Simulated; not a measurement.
System: antifluorite Na₂S. Method: PBE-D4 (PAW).

Settings: plane-wave cutoff 520 eV, 10×10×10 k mesh, Fermi–Dirac smearing 0.01 eV, scalar-relativistic PAW data made under PBE.

Cell (relaxed at this level):

```yaml
crystal:
  lattice:
    - [0.00000, 3.25892, 3.25892]
    - [3.25892, 0.00000, 3.25892]
    - [3.25892, 3.25892, 0.00000]
  atoms:
    - { symbol: Na, position: [0.25000, 0.25000, 0.25000] }
    - { symbol: Na, position: [0.75000, 0.75000, 0.75000] }
    - { symbol: S, position: [0.00000, 0.00000, 0.00000] }
```

Task: Estimate the bulk modulus, band gap and pressure derivative B′ of the bulk modulus that the calculation returns.

Result: 
* **bulk modulus**: 29.3 GPa
* **band gap**: 2.52 eV (direct)
* **pressure derivative B′ of the bulk modulus**: 4.3

Computing time: around 50 core-seconds (rough).

The program is a first-principles code.
